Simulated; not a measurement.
The slab is wurtzite AlN(10-10), 3x2 cell, 3 double layers, lowest double layer fixed; cell 9.3 x 10.0 Å; about 6 Å thick over its heavy atoms, 24 atoms held. Computed with PBE-D3(BJ) (plane waves to 420 eV, PAW). k mesh 1 x 1 x 1. The slab states were run without spin polarisation. Slab thickness, cell and mesh are as stated and are not converged limits. Electronic energies at 0 K: ends relaxed, saddle points by climbing-image NEB or a search from the band's top, no zero-point energy. The relaxed ends are local minima reached from one prepared geometry each.

Consider this step: PH3 dissociates at its P-H bond, P on Al and H on N (to an N site 3.2 Å from the first).

Top of the path, atoms near the reaction:

```
atom    x (Å)  y (Å)   z (Å)
------  -----  -----  ------
Al(2)   1.560  2.443   6.435
N(3)    1.587  4.344   6.387
Al(14)  1.558  7.413   6.432
N(24)   3.114  1.796   7.230
Al(25)  3.114  0.031   6.967
Al(26)  4.668  2.443   6.436
N(27)   4.641  4.344   6.388
N(36)   3.114  6.903   7.206
Al(37)  3.114  5.108   7.204
Al(38)  4.670  7.413   6.432
P(a0)   3.103  3.941   9.376
H(a1)   4.181  4.058  10.287
H(a2)   1.998  4.050  10.256
H(a3)   3.111  2.570   8.734
```

A partial Hessian moves only the atoms 3, 24, 27, 36, 37, a0, a1, a3; the rest stay at rest.

**Question.** What modes does it give at the top, and is this a first-order saddle within these atoms?

**Answer.** 402i, 177, 192, 267, 329, 366, 396, 434, 455, 522, 537, 577, 646, 675, 683, 697, 711, 749, 762, 770, 798, 1039, 1645, 2403 cm^-1. One clearly imaginary mode, so it is.

**Question.** At the start the same atoms give 41, 172, 253, 317, 336, 368, 418, 423, 446, 534, 571, 656, 676, 710, 719, 735, 738, 746, 757, 765, 798, 1033, 2388, 2420 cm^-1. What is the zero-point correction to the barrier?

**Answer.** Zero-point correction -0.07 eV, half the sum of the real modes at the top less that at the start, which turns the barrier of 0.13 eV into 0.06 eV.
